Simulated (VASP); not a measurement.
GaAs: shear stress against shear

GaAs (zinc blende, F-43m, 22.629 Å³/atom and stress up to 0.19 GPa in the relaxed cell, cube axes along x, y and z) under an engineering shear γ in the xy plane. PBEsol in VASP (plane waves, PAW), 480 eV, 10×10×10 Γ-centred mesh, Gaussian smearing 0.05 eV; ions are relaxed, or left where forces stay under 0.02 eV/Å, within the symmetry of each cell. Stress is positive for a compressed cell.

Here s stands for strain and y for shear stress.

| strain (%) | shear stress (GPa) |
|---|---|
| 0.00 | 0.00 |
| 0.50 | -0.29 |
| 1.00 | -0.55 |
| 1.50 | -0.83 |
| 3.00 | ? |

Q: Fit y against s with a straight line, and predict the withheld value at s = 3.00.

A: Means: s 0.75000, y -0.417. About the means, the sum of products is -0.68750 and the sum of squares of s is 1.2500; the slope is their ratio. Least squares gives y = -0.005 - 0.5500·s. Residuals (row less fit): 0.005, -0.010, 0.005, 0.000; standard error 0.009 (degrees of freedom: 2). The slope gives the elastic constant C44 = 55.0 ± 0.8 GPa (± standard error of the fit, which holds the terms cut off). At the withheld row, y = -0.005 - 0.5500 × 3.0 = -1.655 GPa. The calculation gives -1.66 GPa, which the fit meets to the printed digits. The row lies outside the fitted rows, so this is an extrapolation. From the scatter of the fitted rows alone, a prediction at this place has a standard error of 0.020 GPa, so the miss is 0.2 times that.

Rows are the converged runs of the series near zero and its far end, less any whose ions stayed unrelaxed beside relaxed ones; series whose fitted rows scatter by over a few per cent of the range, as at a crossing or softening among them, aren't shown in this form. Most that stay on the fit to the last digits aren't either.
